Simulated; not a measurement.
rock salt CaSe, (110) cell, strained to CaS (held in plane at the lattice of CaS): strain -4.12 and -4.12 % in plane, +2.83 % along the normal after relaxing.

```xyz
4
Lattice="4.0389 0.0000 0.0000 0.0000 5.7118 0.0000 0.0000 0.0000 4.3317" Properties=species:S:1:pos:R:3 pbc="T T T"
Ca     0.0000     0.0000     0.0000
Se     0.0000     2.8559     0.0000
Ca     2.0194     2.8559     2.1659
Se     2.0194     0.0000     2.1659
```

Values marked by level come from PBE (plane waves to 420 eV, PAW); r2SCAN (plane waves to 500 eV, PAW); PBE with spin-orbit coupling (plane waves to 420 eV, PAW); HSE06 (plane waves to 420 eV, PAW). Geometries and values that name no level are of the first. Values not marked SOC have no spin–orbit coupling; PBE gaps are too small against experiment. Its k-point mesh 8×6×7, Fermi–Dirac width 0.01 eV. HSE06 ran on meshes of its own (5×4×5); its edges and gaps are taken over the mesh and over extra points off it, mostly where PBE has its edges.

All levels ran on one geometry. The other levels' edges are taken over mesh points only. The meshes are Γ-centred, and their odd division along the normal skips the zone boundary, where two of rock salt's three X valleys fold in this cell, so the gaps are upper bounds and can be somewhat too large.

| level | mesh | gap (eV) | valence edge over the mean potential (eV) | conduction edge (eV) |
|---|---|---|---|---|
| PBE | 8×6×7 | 1.72 | 2.70 | 4.42 |
| r2SCAN | 8×6×7 | 2.17 | 2.45 | 4.62 |
| HSE06 | 5×4×5 | ? | ? | ? |
| PBE+SOC | 8×6×7 | 1.64 | 2.79 | 4.42 |

Question: Some entries are withheld; supply them.

Answer: 
- HSE06, gap (eV): 2.63
- HSE06, valence edge over the mean potential (eV): 2.16
- HSE06, conduction edge (eV): 4.79
